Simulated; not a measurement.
A computed series for Be: response to strain

The parent structure is Be in the hcp (Mg type) structure (space group P6_3/mmc, No. 194; relaxed with 0.1 eV smearing).

```
Be
1.0
    2.26274     0.00000     0.00000
   -1.13137     1.95959     0.00000
    0.00000     0.00000     3.56641
Be
2
Cartesian
  1.13137   0.65320   2.67481
  0.00000   1.30639   0.89160
```

Cartesian axes are those of the cell as printed.

Strains are applied to the cell and any free atomic positions relax.

Method: Kohn–Sham DFT with the PBE functional, run with PAW and 420 eV plane waves, no spin-orbit coupling.

Notes on the quantities. energy relative to the base: free energy F; pressure: mean of the normal stresses, compression positive.

| change | energy relative to the base | pressure | shortest interatomic distance |
|---|---|---|---|
| base | 0 meV/atom | 0.0 GPa | 2.211 Å |
| uniaxial strain ε_xx = −3.00 % | +7.7 meV/atom | 3.9 GPa | 2.195 Å |
| uniaxial strain ε_xx = −2.50 % | +5.3 meV/atom | 3.2 GPa | 2.201 Å |
| uniaxial strain ε_xx = −2.00 % | +3.3 meV/atom | 2.5 GPa | 2.203 Å |
| uniaxial strain ε_xx = −1.50 % | +1.9 meV/atom | 1.8 GPa | 2.205 Å |
| uniaxial strain ε_xx = −1.00 % | +0.8 meV/atom | 1.2 GPa | 2.207 Å |
| uniaxial strain ε_xx = +1.50 % | +1.7 meV/atom | -1.7 GPa | 2.216 Å |
| uniaxial strain ε_xx = +2.00 % | +2.9 meV/atom | -2.2 GPa | 2.218 Å |
| uniaxial strain ε_xx = +2.50 % | +4.4 meV/atom | -2.7 GPa | 2.220 Å |
| uniaxial strain ε_xx = +3.00 % | +6.3 meV/atom | -3.3 GPa | 2.222 Å |

Whether these cells are dynamically stable was not tested.
